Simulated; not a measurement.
F interstitial started as a split pair with F in rock-salt LiF: one set of geometries, relaxed with PBE, evaluated (PAW, plane waves to 420 eV, 500 eV under r2SCAN) with PBE, r2SCAN.

Cell and caveats: 64-site cell; 2×2×2 shifted k-points; start: split with F along <110>, which relaxed in all three charge states to a pair along the cube's body diagonal; charged states image-corrected; energies good to tenths of an eV.

```
quantity                                                     PBE       r2SCAN
----------------------------------------------------------  ----  -----------
host gap (eV)                                               8.83         9.79
ε(+1/0) above the VBM (eV)                                  0.17  not settled
ε(0/−1) above the VBM (eV)                                  1.98         2.29
neutral formation energy against F2 molecule in a box (eV)  1.81         1.50
largest moment on one atom at charge 0 (μB)                 0.41         0.44
```

PBE narrows the gap by 0.96 eV against r2SCAN, the highest level run, and puts ε(0/−1), the only level settled with both functionals, 0.31 eV closer to the valence-band maximum.

The program is a first-principles code.
